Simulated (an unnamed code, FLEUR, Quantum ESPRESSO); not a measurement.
## One structure in several programs: Lu₂C (R-3m, 3 atoms in the cell)

Self-consistent single point.

```xyz
3
Lattice="1.7473 1.0088 5.8377 -1.7473 1.0088 5.8377 0.0000 -2.0176 5.8377" Properties=species:S:1:pos:R:3 pbc="T T T"
Lu     0.0000     0.0000     4.2176
Lu     0.0000     0.0000    13.2954
C      0.0000     0.0000     8.7565
```

Shared settings, as the unnamed code writes them: kpoints.mp_grid.grid = 9 9 9; scf.occupations.method = gaussian; scf.occupations.width = 0.1 eV. Potentials and cutoffs stand in the table.

```
code                                                                                     model  pressure (GPa)  largest force (eV/Å)         cutoff
----------------  ----------------------------------------------------------------------------  --------------  --------------------  -------------
Quantum ESPRESSO                          LDA (PZ), PSlibrary ultrasoft (LDA) pseudopotentials           -6.34                 0.445          50 Ry
unnamed                                                    LDA (PW92), PAW files made with PBE           -5.84                 0.281        default
FLEUR             LDA (Perdew-Zunger), all-electron FLAPW (FLEUR), scalar-relativistic valence               –                 0.269  Kmax 4 1/bohr
```

A dash marks a value that a program does not give, or that is left out as unsure.

On the unnamed code's run: spin-orbit coupling is off. Quantum ESPRESSO's Lu potential keeps the filled 4f shell frozen in the core (26 electrons in the cell), while the unnamed code and FLEUR treat it as valence (54 electrons), so the rows differ in more than the code.

The spread over the programs that give each value: pressure within 0.50 GPa; largest force within 0.176 eV/Å.

FLEUR treats all electrons, but the usual bases taken here (sphere radii, linearisation, local orbitals, empty states) were not tested for convergence, so the values are no reference for the others. The unnamed code's pressure is given at a fixed set of plane waves, as the other plane-wave codes print theirs; with its correction for the finite basis it is -5.74 GPa. The same LDA comes in different parametrisations, which differ slightly.

The starting cell comes from a database of computed structures (which also holds hypothetical and non-ambient phases and stackings), without a prior relaxation at this level.

Left out of this page: Elk (not drawn, or without a comparable value).

Keys are those of the unnamed code.
